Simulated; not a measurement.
The starting structures come from a database of crystals and need not be the phases stable at ambient conditions.

Data:

```yaml
crystal:
  lattice:
    - [3.65429, 0.00000, 0.00000]
    - [0.00000, 3.65429, 0.00000]
    - [1.82714, 1.82714, 2.58397]
  atoms:
    - { symbol: Be, position: [0.00000, 0.00000, 0.00000] }
    - { symbol: Se, position: [0.75000, 0.25000, 0.50000] }
```

Space group of this cell: F-43m, zinc blende. The cell is taken as given; by PBEsol its mean pressure is -1.7 GPa.

Level of theory: PBEsol (plane waves, PAW).

The current runs along the normal of the first two printed vectors; no spin-orbit coupling. Scaled by the factor s: all lengths (ions clamped). Meshes 12×12×12 and 8×8 across the current in all rows.

```tsv
s	mean pressure (GPa)	band gap (eV)
0.98	3.2	?
1.00	-1.7	2.51
1.02	-5.6	2.63
```

Task: Take the slope of the band gap against ln s from the two given rows, extrapolate to s = 0.98, and say what the run there gives.

Result: Slope = (2.63 − 2.51) / ln 1.02 = 6.06 eV. The line gives 2.51 + (6.06) × ln 0.98 = 2.39 eV. The run gives 2.38 eV, about 0.01 eV under the line.
